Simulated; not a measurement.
## Stackings of Pb-slab on SnS2

Shifts are of the upper layer in fractions of its own cell; each row is held in its registry by symmetry or ends near it. The vacuum step is the top level less the bottom one. Sheets (SnS2 octahedral (1T); the planes next to the gap being S below and Pb above; layers strained to one cell). The Pb slab is four close-packed layers stacked ABCA, on a single SnS2 layer. Going up, its layers step sideways in the same sense as the S, Sn and S planes when parallel, and in the opposite sense when antiparallel.

Methods: PBE+D3(BJ) (plane waves to 420 eV, PAW); PBE (plane waves to 420 eV, PAW); r2SCAN (plane waves to 500 eV, PAW). Geometries and values that name no level are of the first. Scalar-relativistic, without spin–orbit coupling; with elements this heavy it can move edges by tenths of an eV. A dipole correction is on.

```tsv
registry and contact	space group	spacing (Å)	energy over the lowest (meV/Å²)	vacuum step (eV)
antiparallel, no shift, started at 2.9 Å; facing atoms over hollows or bridges	P3m1	2.85	2.2	-1.22
antiparallel, shifted by (2/3,1/3), started at 2.9 Å; facing atoms over hollows or bridges	P3m1	2.79	0.0	-1.28
parallel, no shift, started at 2.9 Å; facing atoms over hollows or bridges	P3m1	2.87	1.2	-1.17
parallel, shifted by (1/3,2/3), started at 2.9 Å; facing Pb atop S	P3m1	3.07	2.4	-1.14
parallel, shifted by (2/3,1/3), started at 2.9 Å; facing atoms over hollows or bridges	P3m1	2.80	1.2	-1.29
```
